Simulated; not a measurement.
ZnSe (F-43m) under hydrostatic pressure: hole conductivity mass by PBEsol with spin-orbit coupling, rigid bands (plane waves, PAW). The unloaded cell, whose axes the loads refer to:

```yaml
crystal:
  lattice:
    - [0.00000, 2.81662, 2.81662]
    - [2.81662, 0.00000, 2.81662]
    - [2.81662, 2.81662, 0.00000]
  atoms:
    - { symbol: Zn, position: [0.00000, 0.00000, 0.00000] }
    - { symbol: Se, position: [0.75000, 0.75000, 0.75000] }
```

| hydrostatic pressure (GPa) | volume per atom (Å³) | hole conductivity mass (mₑ) |
|---|---|---|
| -2 | 23.10 | 0.692 |
| 0 | 22.35 | 0.659 |
| 2 | 21.71 | 0.633 |
| 5 | 20.92 | 0.601 |
| 10 | 19.87 | ? |

### Question
Fit a straight line to ln(hole conductivity mass) against the load over the rows given, and predict the row at 10 GPa.

### Answer
The means are x̄ = 1.250 GPa and ȳ = -0.4379; Σ(x − x̄)(y − ȳ) = -0.5345 and Σ(x − x̄)² = 26.75, so the slope is -2.00 % per GPa, and the rows given lie within 0.48 % of the line. At 10 GPa the line gives 0.542 mₑ; the calculation gives 0.561 mₑ, 3.4 % from it, so the trend bends or changes character over this range.

Masses are for dilute carriers at 300 K, harmonic means over directions unless an axis is named. Stresses and pressures are the targets of the relaxation. The structure type is held at every load. Geometry: cell and atoms relaxed with PBEsol.
